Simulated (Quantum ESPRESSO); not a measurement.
Input and output of a self-consistent single point for Sb2Te3 (R-3m, 5 atoms in the cell) (Quantum ESPRESSO)

Computed with LDA (PZ), PSlibrary PAW (LDA) pseudopotentials (plane waves; Quantum ESPRESSO).

This input was run:

```fortran
&control
  calculation = 'scf'
  prefix = 'scf'
  outdir = './out'
  pseudo_dir = './'
  tprnfor = .true.
  tstress = .true.
/
&system
  ibrav = 0
  nat = 5
  ntyp = 2
  ecutwfc = 40
  ecutrho = 240
  occupations = 'smearing'
  smearing = 'gaussian'
  degauss = 0.0099958
/
&electrons
  conv_thr = 1e-10
  mixing_beta = 0.4
/
ATOMIC_SPECIES
Sb   121.7600  Sb.pz-n-kjpaw_psl.1.0.0.UPF
Te   127.6000  Te.pz-n-kjpaw_psl.1.0.0.UPF
CELL_PARAMETERS angstrom
   2.1304401956     1.2300102204    10.4865480000
  -2.1304401956     1.2300102204    10.4865480000
   0.0000000000    -2.4600204408    10.4865480000
ATOMIC_POSITIONS crystal
Sb    0.6042000000    0.6042000000    0.6042000000
Sb    0.3958000000    0.3958000000    0.3958000000
Te    0.7825430000    0.7825430000    0.7825430000
Te    0.2174570000    0.2174570000    0.2174570000
Te    0.0000000000    0.0000000000    0.0000000000
K_POINTS automatic
5 5 5  0 0 0
```

The program printed (abridged):

```
     file Sb.pz-n-kjpaw_psl.1.0.0.UPF: wavefunction(s)  5S renormalized
     file Te.pz-n-kjpaw_psl.1.0.0.UPF: wavefunction(s)  5S 5P renormalized
     Message from routine setup:
     using ibrav=0 with symmetry is DISCOURAGED, use correct ibrav instead
     G-vector sticks info
     --------------------
     sticks:   dense  smooth     PW     G-vecs:    dense   smooth      PW
     Sum        3061    2041    629                69775    37987    6543

     bravais-lattice index     =            0
     lattice parameter (alat)  =      20.3547  a.u.
     unit-cell volume          =    1112.6497 (a.u.)^3
     number of atoms/cell      =            5
     number of atomic types    =            2
     number of electrons       =        28.00
     number of Kohn-Sham states=           18
     kinetic-energy cutoff     =      40.0000  Ry
     charge density cutoff     =     240.0000  Ry
     scf convergence threshold =      1.0E-10
     mixing beta               =       0.4000
     number of iterations used =            8  plain     mixing
     Exchange-correlation= SLA  PZ   NOGX NOGC
                           (   1   1   0   0   0   0   0)

     crystal axes: (cart. coord. in units of alat)
               a(1) = (   0.197790   0.114194   0.973570 )
               a(2) = (  -0.197790   0.114194   0.973570 )
               a(3) = (   0.000000  -0.228388   0.973570 )

     reciprocal axes: (cart. coord. in units 2 pi/alat)
               b(1) = (  2.527935  1.459504  0.342382 )
               b(2) = ( -2.527935  1.459504  0.342382 )
               b(3) = (  0.000000 -2.919008  0.342382 )

     ./Sb.pz-n-kjpaw_psl.1.0.0.UPF
     Pseudo is Projector augmented-wave + core cor, Zval =  5.0
     Shape of augmentation charge: PSQ
     Using radial grid of 1243 points,  6 beta functions with:
     Q(r) pseudized with 0 coefficients

     ./Te.pz-n-kjpaw_psl.1.0.0.UPF
     Pseudo is Projector augmented-wave + core cor, Zval =  6.0
     Shape of augmentation charge: PSQ
     Using radial grid of 1245 points,  6 beta functions with:
     Q(r) pseudized with 0 coefficients

     atomic species   valence    mass     pseudopotential
     Sb                5.00   121.76000     Sb( 1.00)
     Te                6.00   127.60000     Te( 1.00)

     12 Sym. Ops., with inversion, found

   Cartesian axes

     site n.     atom                  positions (alat units)
         1        Sb     tau(   1) = (   0.0000000   0.0000000   1.7646933  )
         2        Sb     tau(   2) = (   0.0000000   0.0000000   1.1560172  )
         3        Te     tau(   3) = (   0.0000000   0.0000000   2.2855816  )
         4        Te     tau(   4) = (   0.0000000   0.0000000   0.6351289  )
         5        Te     tau(   5) = (   0.0000000   0.0000000   0.0000000  )

     number of k points=    19  Gaussian smearing, width (Ry)=  0.0100
                       cart. coord. in units 2pi/alat
        k(    1) = (   0.0000000   0.0000000   0.0000000), wk =   0.0160000
        k(    2) = (   0.0000000  -0.5838016   0.0684765), wk =   0.0960000
        k(    3) = (   0.0000000  -1.1676033   0.1369530), wk =   0.0960000
   [... 16 lines left out ...]

     Dense  grid:    69775 G-vectors     FFT dimensions: ( 108, 108, 108)

     Smooth grid:    37987 G-vectors     FFT dimensions: (  81,  81,  81)

     Initial potential from superposition of free atoms

     starting charge      27.9984, renormalised to      28.0000

     Self-consistent Calculation

     iteration #  1     ecut=    40.00 Ry     beta= 0.40
     Davidson diagonalization with overlap
     ethr =  1.00E-02,  avg # of iterations =  2.3

     Threshold (ethr) on eigenvalues was too large:
     Diagonalizing with lowered threshold

     Davidson diagonalization with overlap
     ethr =  2.25E-04,  avg # of iterations =  4.1

     total energy              =   -1727.06594907 Ry
     estimated scf accuracy    <       0.05493158 Ry

     iteration #  2     ecut=    40.00 Ry     beta= 0.40
     Davidson diagonalization with overlap
     ethr =  1.96E-04,  avg # of iterations =  2.7

     total energy              =   -1727.07059475 Ry
     estimated scf accuracy    <       0.02677546 Ry

     iteration #  3     ecut=    40.00 Ry     beta= 0.40
     Davidson diagonalization with overlap
     ethr =  9.56E-05,  avg # of iterations =  4.4

     total energy              =   -1727.07461270 Ry
     estimated scf accuracy    <       0.03190033 Ry

   [... 10 blocks of this kind left out ...]

     iteration # 14     ecut=    40.00 Ry     beta= 0.40
     Davidson diagonalization with overlap
     c_bands:  1 eigenvalues not converged
     ethr =  8.98E-13,  avg # of iterations =  6.4

     total energy              =   -1727.07782055 Ry
     estimated scf accuracy    <          2.0E-09 Ry

     iteration # 15     ecut=    40.00 Ry     beta= 0.40
     Davidson diagonalization with overlap
     ethr =  8.98E-13,  avg # of iterations =  5.3

     End of self-consistent calculation

          k = 0.0000 0.0000 0.0000 (  4755 PWs)   bands (ev):

    -7.5429  -6.8494  -5.8989  -2.7428  -1.6060   3.5788   3.6007   3.7490
     3.7490   3.9038   3.9038   4.6122   4.6122   5.6309   5.8605   6.2742
     6.2742   7.5245

          k = 0.0000-0.5838 0.0685 (  4740 PWs)   bands (ev):

    -7.1772  -6.5322  -5.6761  -2.9040  -2.0382   1.8054   2.1565   2.6513
     2.9087   3.4602   4.1658   4.4528   4.6152   5.2765   6.5116   6.9707
     7.0798   7.9240

   [... 17 blocks of this kind left out ...]

     the Fermi energy is     5.7652 ev

!    total energy              =   -1727.07782055 Ry
     estimated scf accuracy    <          7.6E-11 Ry
     smearing contrib. (-TS)   =      -0.00007181 Ry
     internal energy E=F+TS    =   -1727.07774873 Ry

     The total energy is F=E-TS. E is the sum of the following terms:
     one-electron contribution =      17.59310695 Ry
     hartree contribution      =       5.92966707 Ry
     xc contribution           =     -74.34806726 Ry
     ewald contribution        =     -71.65031606 Ry
     one-center paw contrib.   =   -1604.60213943 Ry

     convergence has been achieved in  15 iterations

     Forces acting on atoms (cartesian axes, Ry/au):

     atom    1 type  1   force =     0.00000000    0.00000000    0.00462022
     atom    2 type  1   force =     0.00000000    0.00000000   -0.00462022
     atom    3 type  2   force =     0.00000000    0.00000000    0.00412036
     atom    4 type  2   force =     0.00000000    0.00000000   -0.00412036
     atom    5 type  2   force =     0.00000000    0.00000000    0.00000000

     Total force =     0.008755     Total SCF correction =     0.000015

          total   stress  (Ry/bohr**3)                   (kbar)     P=      -14.15
  -0.00009256   0.00000000  -0.00000000          -13.62        0.00       -0.00
   0.00000000  -0.00009256   0.00000000            0.00      -13.62        0.00
   0.00000000   0.00000000  -0.00010354            0.00        0.00      -15.23

   JOB DONE.
```

The run converged in 15 iterations.

The starting cell comes from a database of computed structures (which also holds hypothetical and non-ambient phases and stackings), without a prior relaxation at this level. Its lattice was rescaled by a random factor within 2.5 % of one. Spin-orbit coupling is off. The run gives no clean gap (levels at the Fermi energy touch, overlap or are partly filled at this smearing), which alone does not show that the compound is a metal.

Cost on one core of a shared machine: roughly 4 min.
